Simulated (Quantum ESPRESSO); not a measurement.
Worked example: self-consistent single point of Mo2WS6 (P-6m2, 9 atoms in the cell) in Quantum ESPRESSO

Level of theory: PBEsol, PseudoDojo standard norm-conserving (PBESOL) pseudopotentials (plane waves; Quantum ESPRESSO).

Input:

```fortran
&control
  calculation = 'scf'
  prefix = 'run'
  outdir = './out'
  pseudo_dir = './'
  tprnfor = .true.
  tstress = .true.
/
&system
  ibrav = 0
  nat = 9
  ntyp = 3
  ecutwfc = 80
  occupations = 'smearing'
  smearing = 'gauss'
  degauss = 0.0036749
/
&electrons
  conv_thr = 1.0d-10
/
ATOMIC_SPECIES
Mo    95.9500  Mo.upf
W    183.8400  W.upf
S     32.0600  S.upf
ATOMIC_POSITIONS angstrom
Mo    0.000000000    1.838358156   21.814050632
Mo    0.000000000    1.838358156    6.548299368
W     1.592064865    0.919179078    0.000000000
S     0.000000000    1.838358156    1.560212874
S     0.000000000    1.838358156   26.802137126
S     1.592064865    0.919179078   20.263197334
S     1.592064865    0.919179078    8.099152666
S     1.592064865    0.919179078    4.996595199
S     1.592064865    0.919179078   23.365754800
K_POINTS automatic
5 5 1  0 0 0
CELL_PARAMETERS angstrom
   3.184129729     0.000000000     0.000000000
  -1.592064865     2.757537234     0.000000000
   0.000000000     0.000000000    28.362350000
```

Output (repeated stretches shortened):

```
     Message from routine setup:
     using ibrav=0 with symmetry is DISCOURAGED, use correct ibrav instead
     G-vector sticks info
     --------------------
     sticks:   dense  smooth     PW     G-vecs:    dense   smooth      PW
     Sum         805     805    235               162413   162413   24901

     bravais-lattice index     =            0
     lattice parameter (alat)  =       6.0171  a.u.
     unit-cell volume          =    1680.5481 (a.u.)^3
     number of atoms/cell      =            9
     number of atomic types    =            3
     number of electrons       =        78.00
     number of Kohn-Sham states=           47
     kinetic-energy cutoff     =      80.0000  Ry
     charge density cutoff     =     320.0000  Ry
     scf convergence threshold =      1.0E-10
     mixing beta               =       0.7000
     number of iterations used =            8  plain     mixing
     Exchange-correlation= PBESOL
                           (   1   4  10   8   0   0   0)

     crystal axes: (cart. coord. in units of alat)
               a(1) = (   1.000000   0.000000   0.000000 )
               a(2) = (  -0.500000   0.866025   0.000000 )
               a(3) = (   0.000000   0.000000   8.907410 )

     reciprocal axes: (cart. coord. in units 2 pi/alat)
               b(1) = (  1.000000  0.577350 -0.000000 )
               b(2) = (  0.000000  1.154701  0.000000 )
               b(3) = (  0.000000 -0.000000  0.112266 )

     ./Mo.upf
     Pseudo is Norm-conserving + core correction, Zval = 14.0
     Using radial grid of 1640 points,  6 beta functions with:

     ./W.upf
     Pseudo is Norm-conserving + core correction, Zval = 14.0
     Using radial grid of 1396 points,  8 beta functions with:

     ./S.upf
     Pseudo is Norm-conserving + core correction, Zval =  6.0
     Using radial grid of 1146 points,  6 beta functions with:

     atomic species   valence    mass     pseudopotential
     Mo               14.00    95.95000     Mo( 1.00)
     W                14.00   183.84000     W ( 1.00)
     S                 6.00    32.06000     S ( 1.00)

     12 Sym. Ops. (no inversion) found

   Cartesian axes

     site n.     atom                  positions (alat units)
         1        Mo     tau(   1) = (   0.0000000   0.5773503   6.8508674  )
         2        Mo     tau(   2) = (   0.0000000   0.5773503   2.0565429  )
         3        W      tau(   3) = (   0.5000000   0.2886751   0.0000000  )
         4        S      tau(   4) = (   0.0000000   0.5773503   0.4899966  )
         5        S      tau(   5) = (   0.0000000   0.5773503   8.4174137  )
         6        S      tau(   6) = (   0.5000000   0.2886751   6.3638102  )
         7        S      tau(   7) = (   0.5000000   0.2886751   2.5436001  )
         8        S      tau(   8) = (   0.5000000   0.2886751   1.5692185  )
         9        S      tau(   9) = (   0.5000000   0.2886751   7.3381918  )

     number of k points=     5  Gaussian smearing, width (Ry)=  0.0037
                       cart. coord. in units 2pi/alat
        k(    1) = (   0.0000000   0.0000000   0.0000000), wk =   0.0800000
        k(    2) = (   0.0000000   0.2309401   0.0000000), wk =   0.4800000
        k(    3) = (   0.0000000   0.4618802   0.0000000), wk =   0.4800000
        k(    4) = (   0.2000000   0.3464102   0.0000000), wk =   0.4800000
        k(    5) = (   0.2000000   0.5773503   0.0000000), wk =   0.4800000

     Dense  grid:   162413 G-vectors     FFT dimensions: (  36,  36, 320)

     Initial potential from superposition of free atoms

     starting charge      77.9968, renormalised to      78.0000

     negative rho (up, down):  1.544E-05 0.000E+00

     Self-consistent Calculation

     iteration #  1     ecut=    80.00 Ry     beta= 0.70
     Davidson diagonalization with overlap
     ethr =  1.00E-02,  avg # of iterations =  3.0

     total energy              =    -565.02561630 Ry
     estimated scf accuracy    <       0.95383450 Ry

     iteration #  2     ecut=    80.00 Ry     beta= 0.70
     Davidson diagonalization with overlap
     ethr =  1.22E-03,  avg # of iterations =  8.6

     total energy              =    -562.33578280 Ry
     estimated scf accuracy    <      36.77093598 Ry

     iteration #  3     ecut=    80.00 Ry     beta= 0.70
     Davidson diagonalization with overlap
     ethr =  1.22E-03,  avg # of iterations = 13.8

     total energy              =    -561.51385693 Ry
     estimated scf accuracy    <     206.20840914 Ry

   [... 18 blocks of this kind left out ...]

     iteration # 22     ecut=    80.00 Ry     beta= 0.70
     Davidson diagonalization with overlap
     ethr =  1.90E-12,  avg # of iterations =  2.2

     total energy              =    -565.59164619 Ry
     estimated scf accuracy    <          8.6E-10 Ry

     iteration # 23     ecut=    80.00 Ry     beta= 0.70
     Davidson diagonalization with overlap
     ethr =  1.11E-12,  avg # of iterations =  4.6

     End of self-consistent calculation

          k = 0.0000 0.0000 0.0000 ( 20391 PWs)   bands (ev):

   -69.2085 -56.1988 -56.1988 -33.4490 -33.2920 -33.2920 -30.3738 -30.3738
   -30.1593 -30.1593 -30.1593 -30.1593  -9.9899  -9.5262  -9.5210  -8.3313
    -8.1661  -8.1360  -1.6804  -1.0998  -1.0083   1.8826   1.8826   1.9038
     1.9038   1.9040   1.9040   2.2517   2.8085   3.0334   3.0334   3.0338
     3.0338   3.1352   3.1352   3.3240   4.4427   4.7410   5.1220   7.3479
     7.3479   7.3482   7.3482   7.6343   7.6343   7.6363   7.6363

          k = 0.0000 0.2309 0.0000 ( 20367 PWs)   bands (ev):

   -69.2027 -56.1857 -56.1857 -33.4277 -33.4092 -33.3194 -30.3476 -30.3476
   -30.2918 -30.2918 -30.1895 -30.1895  -9.3662  -8.9681  -8.9624  -8.0983
    -7.9428  -7.9217  -1.0171  -0.5769  -0.4734   0.6033   0.9340   0.9488
     1.1902   1.3933   1.5104   2.3066   2.3084   2.3473   2.4683   2.4779
     2.4821   3.1821   3.4438   3.6419   4.1140   4.1764   4.2983   6.7362
     6.8475   7.1174   7.1207   7.1372   7.2382   7.4408   7.4520

   [... 3 blocks of this kind left out ...]

     the Fermi energy is     5.8594 ev

!    total energy              =    -565.59164619 Ry
     estimated scf accuracy    <          2.9E-11 Ry
     smearing contrib. (-TS)   =      -0.00000000 Ry
     internal energy E=F+TS    =    -565.59164619 Ry

     The total energy is F=E-TS. E is the sum of the following terms:
     one-electron contribution =   -2703.24511304 Ry
     hartree contribution      =    1367.51901367 Ry
     xc contribution           =    -111.80323296 Ry
     ewald contribution        =     881.93768615 Ry

     convergence has been achieved in  23 iterations

     Forces acting on atoms (cartesian axes, Ry/au):

     atom    1 type  1   force =     0.00000000    0.00000000    0.00013833
     atom    2 type  1   force =     0.00000000    0.00000000   -0.00013833
     atom    3 type  2   force =     0.00000000    0.00000000    0.00000000
     atom    4 type  3   force =     0.00000000    0.00000000   -0.00445136
     atom    5 type  3   force =    -0.00000000   -0.00000000    0.00445136
     atom    6 type  3   force =     0.00000000    0.00000000    0.00511239
     atom    7 type  3   force =     0.00000000    0.00000000   -0.00511239
     atom    8 type  3   force =     0.00000000    0.00000000    0.00425792
     atom    9 type  3   force =     0.00000000    0.00000000   -0.00425792

     Total force =     0.011323     Total SCF correction =     0.000011

          total   stress  (Ry/bohr**3)                   (kbar)     P=      -20.49
  -0.00017707  -0.00000000   0.00000000          -26.05       -0.00        0.00
  -0.00000000  -0.00017707   0.00000000           -0.00      -26.05        0.00
   0.00000000   0.00000000  -0.00006371            0.00        0.00       -9.37

   JOB DONE.
```

The run converged in 23 iterations. The cell holds a three-layer slab (MoS2/WS2/MoS2) with vacuum along c, not a bulk crystal, so the printed stress and pressure are averaged over the vacuum too.

The starting cell comes from a database of computed structures (which also holds hypothetical and non-ambient phases and stackings), without a prior relaxation at this level.

Cost on one core of a shared machine: roughly 4 min.
